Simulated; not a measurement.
Worked sum: formation energy of the neutral V_N in BN (wurtzite, P6₃mc)

Consider the formation energy of the neutral V_N in BN (wurtzite, P6₃mc). Reaction: 64 BN (wurtzite) → cell A + 1/2 N2 (gas).

A: a supercell of 128 sites of BN (wurtzite, P6₃mc) with one empty N site amid 4 B; an odd number of electrons; spin state with PBE: net moment 1.0 μB a cell.

Setting: static, neutral cells (PAW) whose structures rest at the PBE level. The program runs with its default PAW set. Other levels take these structures. The lattices are those relaxed with PBE, so at other levels the solids can be strained, which adds to the spread. Larger cells are relaxed from a start prepared with the learned potential CHGNet, on a coarser mesh till forces fall under 0.03 eV/Å, which some starts already meet. A dispersion term (D3(BJ), or D4 for r2SCAN) was computed beside these levels and is taken off wherever the name lacks it. Spin states are those reached from the starting moments, not proven ground states. Mesh and cell size may move defect energies by 0.1 eV or more. The value holds for the reservoirs listed; other chemical potentials shift it. Cell A has symmetry P3m1 within 0.02 Å and got no random move, so less symmetric positions, which may lie lower, weren't tried.

Total energies of the cells in eV, at zero smearing width. They compare only within one column; the weights balance every element.

```csv
cell,atoms,weight,r2SCAN,PBE+D3(BJ)
A: BN:V_N,127,+1,-34420.80846,-34337.96156
BN (wurtzite),128,−1,-34813.82139,-34729.95153
N2 (gas),2,+1/2,-769.61785,-768.03814
```

r2SCAN: (-34420.80846) − (-34813.82139) + 1/2 × (-769.61785) = 8.204 eV.

PBE+D3(BJ): (-34337.96156) − (-34729.95153) + 1/2 × (-768.03814) = 7.971 eV.

What follows from the r2SCAN value: The value above is the N-rich limit, with N2 (gas) as reservoir. The host forms with -1.30 eV/atom at this level, so before it gives way to its other element Δμ(N) can go down to -1.30 × 2 = -2.60 eV (other compounds may narrow the range). The defect releases 1 N, so the N-poor limit is 8.20 + 1 × (-2.60) = 5.60 eV.
